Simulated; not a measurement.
**ZnSe under load (space group Imm2): band-edge transport data**

Given:

```
ZnSe
1.0
    0.03587     2.87023     2.78865
    2.87023     0.03587     2.78865
    2.90610     2.90610     0.00000
Zn Se
1 1
Direct
  0.99791   0.99791   0.00209
  0.75209   0.75209   0.74791
```

All values below come from r2SCAN with spin-orbit coupling, rigid bands (plane waves, PAW). Condition of this run: uniaxial stress along [110] of -2 GPa (compression positive) (the target of the relaxation). Geometry: cell and atoms relaxed with r2SCAN, then loaded as said.

The band gap comes out as 1.64 eV, the electron conductivity mass (300 K, dilute) is 0.131 mₑ and the hole conductivity mass (300 K, dilute) comes out as 0.64 (x), 0.64 (y), 0.53 (z) mₑ (from the diagonal of the conductivity tensor; x and y aren't principal axes here, and holes are heavier along [110] than along [1-10]). The effective density of states N_c (300 K) is 1.1e18 cm⁻³. The effective density of states N_v (300 K) comes out as 1.0e19 cm⁻³ and the density-of-states mass, electrons is 0.127 mₑ. The density-of-states mass, holes comes out as 0.54 mₑ, the Seebeck coefficient, n-type 1e19 cm⁻³, 300 K comes out as -80 μV/K and the Seebeck coefficient, p-type 1e19 cm⁻³, 300 K comes out as 261 μV/K. The best p-type power factor at 300 K for τ = 10 fs (best axis; densities from 1e16 to 1e21 cm⁻³ tried, whether or not they can be reached) comes out as 7.0 μW/(cm·K²) at 3e20 cm⁻³.

Rigid bands; masses and Seebeck coefficients take one relaxation time τ for all states and one kind of carrier; polarons and phonon drag are left out.

This is zinc-blende ZnSe, the form stable at room temperature and pressure (space group No. 216 without load), stretched along [110]; the load lowers its symmetry to Imm2.
